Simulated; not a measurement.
Start of a relaxation of (Li,Ag)NbO3 alloy cell AgLiNb2O6 (LiNbO3 type start), prepared with a machine-learned potential:

```xyz
20
Lattice="2.7078 -4.6900 0.0000 2.7113 1.5654 4.7523 -5.4640 -3.1546 4.7829" Properties=species:S:1:pos:R:3 pbc="T T T"
Li    -2.7269    -1.6119     5.4203
Ag     2.7085    -1.5386     5.8973
Ag     0.0201    -0.0128     3.5211
Li    -0.0499    -3.1179     7.7965
Nb     0.0725     0.0488     0.0064
Nb    -0.0853    -3.1834     4.7341
Nb    -2.8013    -1.6099     2.3579
Nb     2.7880    -1.5240     2.3825
O     -0.6532    -4.7566     3.7992
O      2.3388    -0.0006     3.8386
O     -1.2750    -1.9372     3.9135
O     -1.0710    -5.0142     8.5600
O     -3.7547    -2.8092     3.8819
O      1.5080    -2.7211     3.7972
O      0.9713    -4.4397     6.1753
O      1.1672    -1.1019     1.4625
O      0.3944    -1.6979     6.2896
O     -2.1719    -6.2381     6.1839
O      1.1034    -5.1511     1.4210
O     -1.6007    -3.4094     6.2581
```

All values below come from PBE (plane waves to 420 eV, PAW). Spin–orbit coupling is left out; the runs are not spin-polarised. Its k-point mesh 4×4×3, Fermi–Dirac width 0.01 eV.

Held fixed: nothing of the cell; free forces relaxed under 0.03 eV/Å.

**Question.** What does it relax into, and how much energy is released?

**Answer.** The energy falls by 0.114 eV, and the end has space group Pc, which the start had and the run cannot lower.

```xyz
20
Lattice="2.7059 -4.6868 0.0000 2.7105 1.5649 4.6733 -5.4706 -3.1585 4.7097" Properties=species:S:1:pos:R:3 pbc="T T T"
Li    -2.7434    -1.6357     5.3529
Ag     2.7231    -1.5366     5.9072
Ag     0.0285     0.0008     3.5706
Li    -0.0800    -3.1189     7.6896
Nb     0.0715     0.0556    -0.0067
Nb    -0.0893    -3.1887     4.6455
Nb    -2.8085    -1.6089     2.3088
Nb     2.7921    -1.5268     2.3299
O     -0.6416    -4.7546     3.7325
O      2.3594     0.0152     3.7614
O     -1.2724    -1.9580     3.8297
O     -1.0840    -5.0248     8.4092
O     -3.7855    -2.8004     3.7952
O      1.4928    -2.7205     3.7214
O      0.9757    -4.4260     6.0692
O      1.1906    -1.0901     1.4248
O      0.3764    -1.6838     6.1664
O     -2.1900    -6.2390     6.0725
O      1.0940    -5.1596     1.3848
O     -1.6098    -3.4391     6.1319
```
